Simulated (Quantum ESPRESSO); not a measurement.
Worked example: self-consistent single point of ZnS (P6_3mc, 4 atoms in the cell) in Quantum ESPRESSO.

Computed with PBE, GBRV 1.5 ultrasoft (PBE) pseudopotentials (plane waves; Quantum ESPRESSO).

The change in words: lattice scaled by 0.98. Reference geometry:
```
CELL_PARAMETERS angstrom
      3.76203     0.00000     0.00000
     -1.88102     3.25802     0.00000
      0.00000     0.00000     6.16624
ATOMIC_POSITIONS crystal
  Zn 0.33333 0.66667 0.00014
  Zn 0.66667 0.33333 0.50014
  S  0.33333 0.66667 0.37486
  S  0.66667 0.33333 0.87486
```

Reference input (self-consistent single point, DFT, PBE, plane waves, GBRV 1.5 ultrasoft (PBE) pseudopotentials): ecutwfc = 50 Ry; ecutrho = 250 Ry; occupations = smearing; smearing = fermi-dirac; degauss = 0.0036749 Ry; potentials = {Zn: zn_pbe_v1.uspp.F.UPF, S: s_pbe_v1.4.uspp.F.UPF}; K_POINTS = automatic 5 5 3 0 0 0; conv_thr = 1e-10 Ry. This run's input differs from it in these lines:

```diff
@@ -27,5 +27,5 @@
 Zn    0.00000000    0.57735027    0.00022947
-Zn    0.50000000    0.28867514    0.81976549
-S     0.00000000    0.57735027    0.61442255
-S     0.50000000    0.28867514    1.43395857
+Zn    0.50000000    0.28867514    0.81976547
+S     0.00000000    0.57735027    0.61442253
+S     0.50000000    0.28867514    1.43395853
 K_POINTS {automatic}
@@ -33,5 +33,5 @@
 CELL_PARAMETERS {angstrom}
-   3.76203291     0.00000000     0.00000000
-  -1.88101646     3.25801607     0.00000000
-   0.00000000     0.00000000     6.16624300
+   3.68679227     0.00000000     0.00000000
+  -1.84339614     3.19285577     0.00000000
+   0.00000000     0.00000000     6.04291800
```

Log, with long lists cut:

```
     Self-consistent Calculation

     iteration #  1     ecut=    50.00 Ry     beta= 0.70

---- Real-time Memory Report at c_bands before calling an iterative solver
           147 MiB given to the printing process from OS
            42 MiB allocation reported by mallinfo(arena+hblkhd)
------------------

     Threshold (ethr) on eigenvalues was too large:
     Diagonalizing with lowered threshold

---- Real-time Memory Report at c_bands before calling an iterative solver
           169 MiB given to the printing process from OS
            50 MiB allocation reported by mallinfo(arena+hblkhd)
------------------

   [... lines left out ...]

---- Real-time Memory Report at c_bands before calling an iterative solver
           178 MiB given to the printing process from OS
            58 MiB allocation reported by mallinfo(arena+hblkhd)
------------------

     total energy              =    -971.51883150 Ry
     estimated scf accuracy    <          6.2E-10 Ry

     iteration # 10     ecut=    50.00 Ry     beta= 0.70

---- Real-time Memory Report at c_bands before calling an iterative solver
           178 MiB given to the printing process from OS
            59 MiB allocation reported by mallinfo(arena+hblkhd)
------------------
     End of self-consistent calculation

     the Fermi energy is     9.8114 ev

!    total energy              =    -971.51883150 Ry
     estimated scf accuracy    <          7.4E-12 Ry
     smearing contrib. (-TS)   =      -0.00000000 Ry
     internal energy E=F+TS    =    -971.51883150 Ry

     convergence has been achieved in  10 iterations

     Forces acting on atoms (cartesian axes, Ry/au):

     atom    1 type  1   force =     0.00000000    0.00000000    0.00158714
     atom    2 type  1   force =     0.00000000    0.00000000    0.00158714
     atom    3 type  2   force =     0.00000000    0.00000000   -0.00158714
     atom    4 type  2   force =     0.00000000   -0.00000000   -0.00158714

     Total force =     0.003174     Total SCF correction =     0.000000

          total   stress  (Ry/bohr**3)                   (kbar)     P=      114.60
   0.00077702   0.00000000   0.00000000          114.30        0.00        0.00
   0.00000000   0.00077702   0.00000000            0.00      114.30        0.00
   0.00000000   0.00000000   0.00078311            0.00        0.00      115.20

   JOB DONE.
```

The run converged in 10 iterations. Against the reference run the free energy goes up by 58.8 meV/atom, the pressure goes from 5.14 to 11.46 GPa, the largest force goes from 0.023 to 0.041 eV/Å and the gap on the mesh goes from 2.372 to 2.653 eV.

The starting cell comes from a database of computed structures (which also holds hypothetical and non-ambient phases and stackings), without a prior relaxation at this level. Its lattice was rescaled by a random factor within 2.5 % of one. For this run, on top of that: lattice scaled by 0.98. With a pressure of about 11 GPa the cell is away from its equilibrium volume at this level.
